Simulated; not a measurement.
A structure of ZrS2 on ZrS2 on ZrS2 on ZrS2 (ZrS2 octahedral (1T); facing atoms over hollows or bridges) off equilibrium:

```xyz
12
Lattice="3.6489 0.0000 0.0000 -1.8245 3.1601 0.0000 0.0000 0.0000 38.9000" Properties=species:S:1:pos:R:3 pbc="T T T"
S      1.8245     1.0534     9.0000
Zr     0.0000     0.0000    10.4500
S      0.0000     2.1067    11.9000
S      1.8245     1.0534    15.0000
Zr     0.0000     0.0000    16.4500
S      0.0000     2.1067    17.9000
S      1.8245     1.0534    21.0000
Zr     0.0000     0.0000    22.4500
S      0.0000     2.1067    23.9000
S      1.8245     1.0534    27.0000
Zr     0.0000     0.0000    28.4500
S      0.0000     2.1067    29.9000
```

Calculation: PBE+D3(BJ) (plane waves to 420 eV, PAW). No spin–orbit coupling. Its k-point mesh 9×9×1, Fermi–Dirac width 0.01 eV. A dipole correction is on.

### Question
What forces act on the atoms (eV/Å, in the order given)?

### Answer
```tsv
atom	Fx	Fy	Fz
S1	0.000	0.000	-0.087
Zr2	0.000	0.000	0.050
S3	0.000	0.000	0.141
S4	0.000	0.000	-0.131
Zr5	0.000	0.000	0.002
S6	0.000	0.000	0.133
S7	0.000	0.000	-0.133
Zr8	0.000	0.000	-0.002
S9	0.000	0.000	0.131
S10	0.000	0.000	-0.141
Zr11	0.000	0.000	-0.050
S12	0.000	0.000	0.087
```
